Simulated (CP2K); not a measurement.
# A self-consistent single point of Si2Ni (Fm-3m, 3 atoms in the cell) with CP2K

Computed with PBE, GPW, DZVP-MOLOPT-SR-GTH basis, GTH-PBE potentials (GTH_POTENTIALS) run with CP2K.

This input was run:

```
&GLOBAL
  PROJECT run
  RUN_TYPE ENERGY_FORCE
  PRINT_LEVEL LOW
&END GLOBAL
&FORCE_EVAL
  METHOD Quickstep
  STRESS_TENSOR ANALYTICAL
  &DFT
    BASIS_SET_FILE_NAME BASIS_MOLOPT
    POTENTIAL_FILE_NAME GTH_POTENTIALS
    &QS
      METHOD GPW
      EPS_DEFAULT 1E-11
    &END QS
    &MGRID
      CUTOFF 600
      REL_CUTOFF 50
      NGRIDS 5
    &END MGRID
    &SCF
      SCF_GUESS ATOMIC
      EPS_SCF 1E-7
      MAX_SCF 100
      ADDED_MOS 5
      &DIAGONALIZATION
        ALGORITHM STANDARD
      &END DIAGONALIZATION
      &MIXING
        METHOD BROYDEN_MIXING
        ALPHA 0.2
        NBUFFER 12
      &END MIXING
      &SMEAR ON
        METHOD FERMI_DIRAC
        ELECTRONIC_TEMPERATURE [K] 1160.45
      &END SMEAR
    &END SCF
    &KPOINTS
      SCHEME MACDONALD 7 7 7 0.07142857143 0.07142857143 0.07142857143
    &END KPOINTS
    &XC
      &XC_FUNCTIONAL PBE
      &END XC_FUNCTIONAL
    &END XC
    &PRINT
      &MO
        EIGENVALUES T
        OCCUPATION_NUMBERS T
        NDIGITS 8
        FILENAME mo
        &EACH
          QS_SCF 0
        &END EACH
        ADD_LAST NUMERIC
      &END MO
      &MULLIKEN OFF
      &END MULLIKEN
    &END PRINT
  &END DFT
  &SUBSYS
    &CELL
      A 3.80869600 0.00000000 0.00000000
      B 1.90434800 3.29842800 0.00000000
      C 1.90434800 1.09947600 3.10978800
      PERIODIC XYZ
    &END CELL
    &COORD
      SCALED
      Si       0.25000000     0.25000000     0.25000000
      Si       0.75000000     0.75000000     0.75000000
      Ni       0.00000000     0.00000000     0.00000000
    &END COORD
    &KIND Si
      BASIS_SET DZVP-MOLOPT-SR-GTH-q4
      POTENTIAL GTH-PBE-q4
    &END KIND
    &KIND Ni
      BASIS_SET DZVP-MOLOPT-SR-GTH-q18
      POTENTIAL GTH-PBE-q18
    &END KIND
  &END SUBSYS
  &PRINT
    &FORCES ON
    &END FORCES
    &STRESS_TENSOR ON
    &END STRESS_TENSOR
  &END PRINT
&END FORCE_EVAL
```

Log, with long lists cut:

```
 GLOBAL| Method name                                                        CP2K
 GLOBAL| Project name                                                        run
 GLOBAL| Run type                                                   ENERGY_FORCE

 TOTAL NUMBERS AND MAXIMUM NUMBERS

  Total number of            - Atomic kinds:                                   2
                             - Atoms:                                          3
                             - Shell sets:                                     3
                             - Shells:                                        18
                             - Primitive Cartesian functions:                 14
                             - Cartesian basis functions:                     59
                             - Spherical basis functions:                     52

  Maximum angular momentum of- Orbital basis functions:                        3
                             - Local part of the GTH pseudopotential:          2
                             - Non-local part of the GTH pseudopotential:      3

 SCF PARAMETERS         Density guess:                                    ATOMIC
                        max_scf:                                             100
                        max_diis:                                              4
                        eps_scf:                                        1.00E-07
                        eps_diis:                                       1.00E-01
                        eps_eigval:                                     1.00E-05
                        level_shift [a.u.]:                             0.000000
                        added MOs                                         5    0
                        Mixing method:                            BROYDEN_MIXING
                                                charge density mixing in g-space
                        Smear method:                                FERMI_DIRAC
                        Electronic temperature [K]:                       1160.5
                        Electronic temperature [a.u.]:                  3.67E-03
                        Accuracy threshold:                             1.00E-10
                        No outer SCF

 Extrapolation method: initial_guess

 Number of electrons:                                                         26
 Number of occupied orbitals:                                                 13
 Number of molecular orbitals:                                                18

 Number of orbital functions:                                                 52
 Number of independent orbital functions:                                     52

 SCF WAVEFUNCTION OPTIMIZATION

  Step     Update method      Time    Convergence         Total energy    Change
     1 NoMix/Diag. 0.20E+00      -     1.36814445      -177.9760504156 -1.78E+02
     2 Broy./Diag. 0.20E+00      -     0.19794502      -173.4952735093  4.48E+00
     3 Broy./Diag. 0.20E+00      -     0.05540536      -179.3009901277 -5.81E+00
     4 Broy./Diag. 0.20E+00      -     0.06503190      -177.2274936941  2.07E+00
     5 Broy./Diag. 0.20E+00      -     0.02851690      -178.0130607452 -7.86E-01
     6 Broy./Diag. 0.20E+00      -     0.00505084      -177.1898699855  8.23E-01
     7 Broy./Diag. 0.20E+00      -     0.00646572      -177.3534600233 -1.64E-01
   [... 3 lines left out ...]
    11 Broy./Diag. 0.20E+00      -     0.00000200      -177.2157562018 -1.44E-03
    12 Broy./Diag. 0.20E+00      -     0.00000425      -177.2157521561  4.05E-06
    13 Broy./Diag. 0.20E+00      -     0.00000052      -177.2158169636 -6.48E-05
    14 Broy./Diag. 0.20E+00      -     0.00000031      -177.2158196608 -2.70E-06
    15 Broy./Diag. 0.20E+00      -     0.00000002      -177.2158258020 -6.14E-06

  *** SCF run converged in    15 steps ***

  Electronic density on regular grids:        -25.9999999977        0.0000000023
  Core density on regular grids:               25.9999999998       -0.0000000002
  Total charge density on r-space grids:        0.0000000021
  Total charge density g-space grids:           0.0000000021

  Overlap energy of the core charge distribution:               0.00000000000060
  Self energy of the core charge distribution:               -281.65516352695784
  Core Hamiltonian energy:                                     77.41429509770219
  Hartree energy:                                              46.49997407184379
  Exchange-correlation energy:                                -19.47368496052136
  Electronic entropic energy:                                  -0.00124648405736
  Fermi energy:                                                 0.40699799994215

  Total energy:                                              -177.21582580201593
  Total energy (extrapolated to T->0):                       -177.21520255998726

 ENERGY| Total FORCE_EVAL ( QS ) energy [hartree]           -177.215825469937471

 FORCES| Atomic forces [hartree/bohr]
 FORCES|   Atom     x               y               z               |f|
 FORCES|      1  7.97854222E-05  4.60831568E-05  3.25996774E-05   9.77348961E-05
 FORCES|      2 -7.97855036E-05 -4.60824474E-05 -3.25988872E-05   9.77343644E-05
 FORCES|      3  8.12380010E-11 -7.11121407E-10 -7.95400047E-10   1.07002547E-09
 FORCES| Sum    -1.22278735E-13 -1.67024404E-12 -5.24441085E-12
 FORCES| Total atomic force                                       5.50531673E-12

 STRESS| Analytical stress tensor [bar]
 STRESS|                        x                   y                   z
 STRESS|      x        5.43761878651E+04  -9.68417626885E+02  -6.84780019003E+02
 STRESS|      y       -9.68417626885E+02   5.54941296165E+04  -3.95300862849E+02
 STRESS|      z       -6.84780019003E+02  -3.95300862849E+02   5.57734674253E+04
 STRESS| 1/3 Trace                                             5.52145949690E+04
```

The run converged in 15 iterations.

The starting cell comes from a database of computed structures (which also holds hypothetical and non-ambient phases and stackings), without a prior relaxation at this level. Spin polarisation is off. The shifted 7×7×7 k-mesh breaks the cubic symmetry, so the small forces, the off-diagonal stresses and the unequal diagonal stresses are artefacts of the mesh: in this structure symmetry makes the forces and shear stresses zero and the diagonal stresses equal. Values carry the incompleteness of an atom-centred basis. With a pressure of about 6 GPa the cell is away from its equilibrium volume at this level.

Cost on one core of a shared machine: roughly 40 s.
